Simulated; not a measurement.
Start from MnIr (space group P4/mmm, No. 123; a = 2.623 Å, c = 3.614 Å; ferromagnetic).

Calculations: PBEsol (PAW, no spin-orbit coupling).

Before the change:

- Space group: P4/mmm (No. 123)

Now apply this change: the Mn moments are ordered antiferromagnetically in a 4-atom cell (cell doubled with q = (0, 1/2, 1/2) in the reciprocal basis of the base), and the cell is relaxed again.

Starting cell:

```
CELL_PARAMETERS angstrom
     -2.62271     0.00000     0.00000
      0.00000    -2.62271    -3.61409
      0.00000    -2.62271     3.61409
ATOMIC_POSITIONS crystal
  Mn 0.50000 0.50000 0.00000
  Mn 0.50000 0.00000 0.50000
  Ir 0.00000 0.00000 0.00000
  Ir 0.00000 0.50000 0.50000
```

The run started spin-polarised and ended antiferromagnetic, with the two Mn moments antiparallel and none on Ir.

### Question
How does this affect the energy relative to the base and space group?

### Answer
The energy falls by 0.02 eV/atom (to 0.01 eV only: unlike meshes or grids); the space group (of the atoms, moments ignored) becomes Pmmm (No. 47) (base: P4/mmm (No. 123)), but only just: the two in-plane axes relax to 2.653 and 2.661 Å, and with a tolerance of 0.01 Å the cell still counts as P4/mmm.

The magnetic state is the one reached from the starting moments; the real material's order can differ, and small cells can't hold many antiferromagnetic ones. Whether these cells are dynamically stable was not tested.
